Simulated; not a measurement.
Worked example: self-consistent single point of ZnF2 (P4_2/mnm, 6 atoms in the cell) in the unnamed code

Level of theory: HSE06, default PAW files made with PBE (plane waves; the unnamed code).

The input file:

Unnamed-code input:
```yaml
crystal:
  lattice:
    - [4.585837, 0.000000, 0.000000]
    - [0.000000, 4.585837, 0.000000]
    - [0.000000, 0.000000, 3.054881]
  atoms:
    - { symbol: Zn, position: [0.500000, 0.500000, 0.500000] }
    - { symbol: Zn, position: [0.000000, 0.000000, 0.000000] }
    - { symbol: F, position: [0.696860, 0.696860, 0.000000] }
    - { symbol: F, position: [0.303140, 0.303140, 0.000000] }
    - { symbol: F, position: [0.803140, 0.196860, 0.500000] }
    - { symbol: F, position: [0.196860, 0.803140, 0.500000] }
basis:
  ecutwfc: 420.0
kpoints:
  mp_grid: { grid: [4, 4, 6] }
hamiltonian:
  xc: hse06
  pseudopotentials: { kind: paw }
scf:
  occupations: { method: fermi_dirac, width: 0.01 }
output:
  forces: true
  eigenvalues: true
  stress: true
```

The program printed (abridged):

```
WARN output.stress: scf.convergence.dr2_threshold = 1e-7 eV (the SCF's general default) is looser than the 6e-10 eV advised for a printed stress (1e-10 eV for …
WARN output.stress: scf.exx.energy_threshold = 1e-6 eV is looser than the 6e-8 eV advised for a stress under a hybrid functional (1e-8 eV for each atom of the …
WARN dft: RAYON_NUM_THREADS=1 ignored (pool sized by the plan → 1); use --threads N
Pseudopotentials: kind: paw
Pseudopotential: Zn, paw, valence charge 12
Pseudopotential: F, paw, valence charge 7
Crystal: 6 atoms, lattice volume = 64.244 Å³
Basis set: ecut = 420 eV, 1235 PW (Γ), exchange–correlation on 64×64×48 points (8 copies of the dense FFT grid, shifted against one another)
Bands: 32, of which v1, the nominal top of the filled ones, is band 26 counted from 1 (25 counted from 0)
Symmetry: 16 space group operations
Space group: P42/mnm (ITA 136), of the structure as read, at distance tolerance 4.0e-5 Å
k-points: 24 of 96
PAW frozen core: Zn, regenerated for the run's functional, and the local potential with it
PAW frozen core: F, regenerated for the run's functional, and the local potential with it
Initial density: superposition of atomic densities (neutral atoms: chi_scale 0, normalization atom), corrected by the library's trained network
Initial wavefunctions: pseudopotential atomic-orbital guess
Eigensolver: davidson
Functional: x = pbe(κ = 0.804, μ = 0.2195149727645171), c = pbe(β = 0.06672455060314922), warm-up for x = pbe(κ = 0.804, μ = 0.2195149727645171) + 0.25 (exact − pbe) at short range (hse, ω = 0.20786987370883472 Å⁻¹), c = pbe(β = [...]
   [... inner SCF lines left out ...]
SCF 1 stopped early in 2 iterations: F = -9873.779297 eV  dr2 = 1.79e-4
Functional: x = pbe(κ = 0.804, μ = 0.2195149727645171) + 0.25 (exact − pbe) at short range (hse, ω = 0.20786987370883472 Å⁻¹), c = pbe(β = 0.06672455060314922); HSE06 as pw.x's `hse` composes it (authors' and Libxc's form: `xc: wpbeh`)
Exchange kernel: α = 0.2500, screened, ω = 0.2079 Å⁻¹, Wigner–Seitz truncation, v(0) = 1043.0895 eV·Å³, q-mesh 4×4×6, nearest image of the exchange supercell L = 18.33 Å, pair-density grid 30×30×20, without the augmentation charges, whose exchange [...]
SCF 2 stopped early in 7 iterations: F = -9873.649169 eV  dr2 = 7.28e-7
hybrid outer 1: dexx = +2.855e-2 eV, tail = 1.34e-4 eV
Exchange kernel: α = 0.2500, screened, ω = 0.2079 Å⁻¹, Wigner–Seitz truncation, v(0) = 1043.0895 eV·Å³, q-mesh 4×4×6, nearest image of the exchange supercell L = 18.33 Å, pair-density grid 30×30×20, without the augmentation charges, whose exchange [...]
SCF 3 converged in 5 iterations: F = -9873.648006 eV  dr2 = 3.67e-9
hybrid outer 2: dexx = +1.553e-6 eV, tail = 5.51e-8 eV, Δε = 5.54e-3 eV (about 1.50e-4 eV left of the loop's levels), ΔF = 1.01e-3 eV/Å (tail 3.65e-4)
hybrid SCF converged: 2 outer / 12 inner (+2 warm-up), last move |dexx| = 1.55e-6 eV, tail = 5.51e-8 eV
Stability not checked (fock_operator)
Free energy (F): -9873.648006 eV
Frozen-core exchange: fock
Harris-Foulkes:  -9873.648006 eV  (|F-HF|=2.96e-9)
Internal energy: -9873.648006 eV  (E = F + TS)
E sigma→0 (E₀):  -9873.648006 eV
Fermi energy:    6.223587 eV
--- Per-component energies (eV) ---
  E_band       = -177.377990
  E_kinetic    = 1099.778656
  E_local      = -5630.754336  (includes V_loc(G=0)·N_el)
  E_nonlocal   = 1548.096532
  E_hartree    = 2276.771828
  E_xc         = -470.060174
  E_vxc        = -404.533436  (∫ρ·V_xc dr)
  E_exx        = -191.627142  (= α·E_x^exact, valence–valence)
  E_paw        = -4414.715994  (= ΣΔE_a)
  E_vpaw       = -960.266889  (= ΣTr[D̂ρ^β])
  E_aug_tail   = 0.007703  (compensation charges beyond the density's cutoff)
  E_ewald      = -4092.305621
  E_core_change = 1.160542  (= ΣΔE_core)
  E_smearing   = -0.000000  (= −TS)
  E_closure    = 0.000000  (closes the sum)
  Σ components = -9873.648006   (vs F -9873.648006, Δ=-1.82e-12)
--- Forces (eV/Å), atoms counted from 1 ---
  atom   1  Zn     0.00000000     0.00000000     0.00000000
  atom   2  Zn     0.00000000    -0.00000000     0.00000000
  atom   3  F      0.07333580     0.07333580     0.00000000
  atom   4  F     -0.07333580    -0.07333580     0.00000000
  atom   5  F     -0.07333580     0.07333580     0.00000000
  atom   6  F      0.07333580    -0.07333580     0.00000000
  max |Σ_I F_I| component: 5.55e-17 eV/Å
--- Stress (GPa, compression-positive) ---
       12.456701       0.000000       0.000000
        0.000000      12.456701       0.000000
        0.000000       0.000000      14.399656
  P = ⅓ Tr σ = 13.1044 GPa (131.044 kbar)
  The stress holds the Pulay correction. Without it, at fixed plane waves, as pw.x and ABINIT print it: P = 12.5365 GPa
--- Band table (eV; the first three rows and the last of 24) ---
  k-point 0: bands = ["-20.8935", "-19.9456", "-19.9456", "-19.9028", "-3.8943", "-3.2913", "-2.4553", "-2.4553", "-2.3639", "-0.7999", "-0.7459", "-0.7459", "-0.7154", "-0.6704", "-0.6704", "-0.5908", "-0.5763", "-0.0647", "0.8263", "0.9730", [...]
  k-point 1: bands = ["-20.7841", "-19.9322", "-19.9322", "-19.9180", "-3.6494", "-3.1848", "-2.4679", "-2.4679", "-2.1834", "-1.3894", "-0.9600", "-0.8702", "-0.8702", "-0.7172", "-0.6092", "-0.4637", "-0.4637", "0.3487", "0.5276", "0.9456", [...]
  k-point 2: bands = ["-20.5104", "-20.0005", "-19.9053", "-19.9053", "-3.0823", "-2.9698", "-2.3135", "-2.3135", "-2.1810", "-1.7079", "-1.5601", "-1.2630", "-1.2630", "-0.8022", "-0.6337", "-0.2018", "-0.2002", "-0.2002", "0.8911", "1.0248", [...]
  k-point 23: bands = ["-20.1507", "-20.1507", "-19.9392", "-19.9392", "-3.0530", "-3.0530", "-2.4413", "-2.4413", "-2.2498", "-2.2498", "-1.8166", "-1.8166", "-0.9363", "-0.9363", "-0.5232", "-0.5232", "-0.0062", "-0.0062", "1.2214", "1.2214", [...]
```

The run converged, with 14 iterations in all over 3 SCF loops.

The starting cell comes from a database of computed structures (which also holds hypothetical and non-ambient phases and stackings), without a prior relaxation at this level. Its lattice was rescaled by a random factor within 2.5 % of one. With a pressure of about 13 GPa the cell is away from its equilibrium volume at this level. The unnamed code's pressure includes its estimate of the finite-basis (Pulay) stress. Without the estimate this run gives 12.54 GPa.

Cost on one core of a shared machine: roughly 90 s.
